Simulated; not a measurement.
Consider the energy change from cell B to cell A (net 3 O added, other atoms rearranged, in a slab cell with four atoms a plane). Reaction: cell B + 3/2 O2 (gas) → cell A. The sign is products less reactants.

Cell A: a slab of Si (diamond, Fd-3m) cut along (100), 36 atoms, square cell of 7.74 Å (59.8 Å²), symmetry Pmm2 within 0.02 Å, 9.3 Å thick under 16 Å of vacuum, in-plane vectors held at the crystal's; planes from bottom to top: H8 | Si4 × 6 | O4, its two faces unlike (dipole correction applied); added, foreign or displaced atoms, above the top plane and below the bottom plane: two times Si2O2 bound through Si to 2 Si at 2.47 Å; eight times H bound to 1 Si at 1.48 Å; spin state with PBE: run without spin, k-point mesh 3×3×1.
```
CELL_PARAMETERS angstrom
      7.73573     0.00000     0.00000
      0.00000     7.73573     0.00000
      0.00000     0.00000    25.19152
ATOMIC_POSITIONS crystal
  Si 0.00000 0.99034 0.35309
  Si 0.00000 0.50966 0.35309
  Si 0.50000 0.99034 0.35309
  Si 0.50000 0.50966 0.35309
  Si 0.25000 0.98935 0.40643
  Si 0.25000 0.51065 0.40643
  Si 0.75000 0.98935 0.40643
  Si 0.75000 0.51065 0.40643
  Si 0.25000 0.25000 0.45473
  Si 0.25000 0.75000 0.46542
  Si 0.75000 0.25000 0.45473
  Si 0.75000 0.75000 0.46542
  Si 0.00000 0.25000 0.50890
  Si 0.00000 0.75000 0.52140
  Si 0.50000 0.25000 0.50890
  Si 0.50000 0.75000 0.52140
  Si 0.00000 0.01708 0.56858
  Si 0.00000 0.48292 0.56858
  Si 0.50000 0.01708 0.56858
  Si 0.50000 0.48292 0.56858
  Si 0.25000 0.08200 0.62599
  Si 0.25000 0.41800 0.62599
  Si 0.75000 0.08200 0.62599
  Si 0.75000 0.41800 0.62599
  H  0.00000 0.15169 0.32165
  H  0.00000 0.85670 0.31107
  H  0.00000 0.64330 0.31107
  H  0.00000 0.34831 0.32165
  H  0.50000 0.15169 0.32165
  H  0.50000 0.85670 0.31107
  H  0.50000 0.64330 0.31107
  H  0.50000 0.34831 0.32165
  O  0.25000 0.99044 0.68086
  O  0.25000 0.50956 0.68086
  O  0.75000 0.99044 0.68086
  O  0.75000 0.50956 0.68086
```

Cell B: a slab of Si (diamond, Fd-3m) cut along (100), 33 atoms, square cell of 7.74 Å (59.8 Å²), symmetry Pm within 0.02 Å, 9.7 Å thick under 15 Å of vacuum, in-plane vectors held at the crystal's; planes from bottom to top: H4 | Si4H4 | Si4 × 4 | Si3 | Si | O, its two faces unlike (dipole correction applied); added, foreign or displaced atoms, above the top plane and below the bottom plane and within the planes: Si2O bound through Si to 2 Si at 2.28 Å; Si2 bound through Si to 2 Si at 2.28 Å; eight times H bound to 1 Si at 1.50 Å; spin state with PBE: net moment 0.7 μB a cell, k-point mesh 3×3×1.
```
H8OSi24
1.0
    7.73573     0.00000     0.00000
    0.00000     7.73573     0.00000
    0.00000     0.00000    24.82582
Si H O
24 8 1
Direct
  0.99874   0.98551   0.35984
  0.99761   0.48975   0.36066
  0.50126   0.98551   0.35984
  0.50239   0.48975   0.36066
  0.25000   0.03424   0.41048
  0.25000   0.53861   0.41064
  0.75000   0.03215   0.41198
  0.75000   0.53372   0.41378
  0.25000   0.28633   0.46400
  0.25000   0.78567   0.46698
  0.75000   0.28026   0.46732
  0.75000   0.78512   0.46869
  0.00450   0.27736   0.51951
  0.00205   0.78447   0.52318
  0.49550   0.27736   0.51951
  0.49795   0.78447   0.52318
  0.01820   0.03413   0.57755
  0.00589   0.52933   0.57519
  0.48180   0.03413   0.57755
  0.49411   0.52933   0.57519
  0.25000   0.10743   0.63666
  0.25000   0.40953   0.61069
  0.75000   0.13536   0.59838
  0.75000   0.43028   0.61261
  0.99574   0.05986   0.30419
  0.99885   0.79319   0.35191
  0.99187   0.55923   0.30441
  0.99958   0.29666   0.35398
  0.50426   0.05986   0.30419
  0.50115   0.79319   0.35191
  0.50813   0.55923   0.30441
  0.50042   0.29666   0.35398
  0.25000   0.04803   0.69636
```

Reference: an isolated O2 molecule (triplet) in a box of 11 × 11 × 13 Å.

Plane-wave PAW calculations with the program, its default PAW set, cutoff 420 eV. The structures are at rest with PBE, within the held lattices. Neutral cells; Fermi-Dirac smearing of at most 0.05 eV in the solids, energies taken to zero width. Larger cells are relaxed from a start prepared with the learned potential CHGNet, on a coarser mesh till forces fall under 0.03 eV/Å, which some starts already meet. A dispersion term (D3(BJ), or D4 for r2SCAN) was computed beside these levels and is taken off wherever the name lacks it. Nuclei at rest; no vibrational terms. The structures are the rest points that the relaxations reached, not proven lowest. Cell B's spin state is the one reached from its starting moments, not a proven ground state. Cell A was run without spin only, though its O atoms each sit on a single Si, as the one in the magnetic cell B does; a spin-polarised state of cell A may lie lower and would make the energy change more negative. No correction for cell size. Cell A has symmetry Pmm2 within 0.02 Å and got no random move, so less symmetric positions, which may lie lower, weren't tried.

**Question.** Give the value at the level PBE.

**Answer.** -4.70 eV, for cell B + 3/2 O2 (gas) → cell A.
